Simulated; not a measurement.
Take Cu in the fcc (Cu type) structure (space group Fm-3m, No. 225; a = 3.5768 Å) as the base.

The other end (x = 1) is Au in the fcc (Cu type) structure (space group Fm-3m, No. 225): 17.54 Å³/atom, gap zero.

Method: r2SCAN (PAW, no spin-orbit coupling).

Au replaces a fraction x of Cu; each row is one arrangement (x, atoms in the cell, starting space group or random), fully relaxed.

One change was made to it. Results:

The deviation of the volume from the linear (Vegard-type) interpolation amounts to +2.5 %; the mixing energy comes out as +0.03 eV/atom (to 0.01 eV only: unlike meshes or grids); the shortest interatomic distance goes up by 0.141 Å (2.529 Å → 2.670 Å).

Task: Which of these changes matches the shifts?
(A) x(Au) = 0.25, 4 atoms, Cmmm
(B) x(Au) = 0.25, 4 atoms, Pm-3m
(C) x(Au) = 0.5, 2 atoms, R-3m

Result: C, x(Au) = 0.5, 2 atoms, R-3m. For comparison, the deviation of the volume from the linear in the other runs: x(Au) = 0.25, 4 atoms, Cmmm gives +1.6 %; x(Au) = 0.25, 4 atoms, Pm-3m gives +0.5 %.

Each cell is one ordered arrangement of few atoms, which overstates ordering effects compared with a random alloy. Whether these cells are dynamically stable was not tested. The final runs are not spin-polarised.
